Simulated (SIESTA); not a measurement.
Worked example: self-consistent single point of a (001) slab of PbTe (cut from a parent of space group no. 225; 4 atoms in the cell) in SIESTA.

Method: SIESTA with LDA PW92, numerical atomic orbitals DZP, PseudoDojo LDA standard norm-conserving potentials (rewritten from UPF to PSML).

The change in words: vacuum of 3 angstrom (first run: 16 Å). Reference geometry:
```
PbTe
1.0
    4.56791     0.00000     0.00000
   -4.56791     4.56791     0.00000
    0.00000     0.00000    19.23000
Pb Te
2 2
Direct
  0.00638   0.00369   0.58440
  0.99530   0.50384   0.41191
  0.01343   0.50469   0.58476
  0.98489   0.98777   0.41892
```

Reference input (self-consistent single point, DFT, LDA PW92, numerical atomic orbitals DZP, PseudoDojo LDA standard norm-conserving potentials (rewritten from UPF to PSML)): XC.functional = LDA; XC.authors = PW92; potentials = PseudoDojo LDA standard; PAO.BasisSize = DZP; PAO.EnergyShift = 0.01 Ry; MeshCutoff = 350 Ry; kgrid.MonkhorstPack = 6 4 1; OccupationFunction = FD; ElectronicTemperature = 0.1 eV; MaxSCFIterations = 150; SCF.Mixer.Method = Pulay; SCF.Mixer.Weight = 0.1. This run's input differs from it in these lines:

```diff
@@ -14,3 +14,3 @@
     -4.567910000    4.567910000    0.000000000
-     0.000000000    0.000000000   19.230000000
+     0.000000000    0.000000000    6.323925000
 %endblock LatticeVectors
@@ -18,6 +18,6 @@
 %block AtomicCoordinatesAndAtomicSpecies
-     0.023168553    0.031869709   21.236837544  1
-     4.242270882    4.349231219   14.968648681  1
-     4.391476711    4.356559871   21.249956080  2
-    -0.024817284   -0.105570569   15.223460788  2
+     0.023168553    0.031869709    9.102781005  1
+     4.242270882    4.349231219    2.834583643  1
+    -4.240622151    4.356559871    9.115902639  2
+    -0.024817284    8.526528293    3.089403862  2
 %endblock AtomicCoordinatesAndAtomicSpecies
```

The program printed (abridged):

```
        iscf     Eharris(eV)        E_KS(eV)     FreeEng(eV)     dDmax    Ef(eV) dHmax(eV)
   scf:    1    -9522.777680    -9514.277796    -9514.277829  1.670095 -3.173094  3.410782
   scf:    2    -9514.573112    -9514.428467    -9514.428505  0.016783 -3.208348  2.861343
   scf:    3    -9514.962198    -9514.757435    -9514.757510  0.080913 -3.389944  0.810583
   scf:    4    -9514.786941    -9514.778318    -9514.778382  0.017749 -3.449895  0.173237
   scf:    5    -9514.779391    -9514.779238    -9514.779299  0.007359 -3.432256  0.141602
   [... 3 lines left out ...]
   scf:    9    -9514.779827    -9514.779827    -9514.779890  0.000146 -3.439264  0.002109
   scf:   10    -9514.779828    -9514.779827    -9514.779890  0.000074 -3.439152  0.000377
   scf:   11    -9514.779827    -9514.779827    -9514.779890  0.000015 -3.439180  0.000075
   scf:   12    -9514.779827    -9514.779827    -9514.779890  0.000004 -3.439165  0.000023
SCF Convergence by DM+H criterion
max |DM_out - DM_in|         :     0.0000042587
max |H_out - H_in|      (eV) :     0.0000229701
SCF cycle converged after 12 iterations

Using DM_out to compute the final energy and forces

siesta: E_KS(eV) =            -9514.7798

siesta: E_KS - E_eggbox =     -9514.7798

siesta: Atomic forces (eV/Ang):
     1    0.027132   -0.048473   -0.077387
     2    0.130076   -0.168243    0.965981
     3   -0.219969   -0.161008   -0.838519
     4    0.062420    0.377854   -0.052587
   Tot   -0.000341    0.000131   -0.002513
   Max    0.965981
   Res    0.399404    sqrt( Sum f_i^2 / 3N )
   Max    0.965981    constrained

Stress tensor Voigt[x,y,z,yz,xz,xy] (kbar):      -11.80      -13.36      136.44       -0.06        0.25       -2.54
(Free)E + p*V (eV/cell)    -9517.8350
   [... lines left out ...]
siesta: FreeEng =     -9514.779890
   [... lines left out ...]
siesta:    -0.007364   -0.001583    0.000155
siesta:    -0.001583   -0.008340   -0.000038
siesta:     0.000155   -0.000038    0.085162

siesta: Cell volume =        131.953765 Ang**3

siesta: Pressure (static):
siesta:                Solid            Molecule  Units
siesta:          -0.00025216         -0.00021595  Ry/Bohr**3
siesta:          -0.02315264         -0.01982777  eV/Ang**3
siesta:         -37.09461096        -31.76758706  kBar
```

The run converged in 12 iterations. Against the reference run the free energy falls by 1.08 eV/atom, the largest force goes from 1.035 to 0.989 eV/Å and the gap on the mesh goes from 1.210 to 2.004 eV. A vacuum of 3 Å is about one layer spacing, so the periodic images bond to each other and the cell is in effect bulk rocksalt PbTe, no longer a slab. The cut faces bond, which lowers the energy, but the size of the fall is no measure of that bonding: one k-point along the short third axis is far too coarse for a bulk cell, and the energy, forces and stress all carry this error. The wider gap is no property of the slab or of the bulk: the mesh has only one k-point along the third axis and so misses the L point, where bulk PbTe has its band edges.

The starting cell has typed, rounded lattice constants, without a prior relaxation at this level. The slab is cut from that crystal, and its faces are unrelaxed. Its atoms were displaced at random. Spin-orbit coupling is off. Spin polarisation is off, though cut faces can carry moments; a gap of a slab can lie between surface states. Values carry the incompleteness of an atom-centred basis.
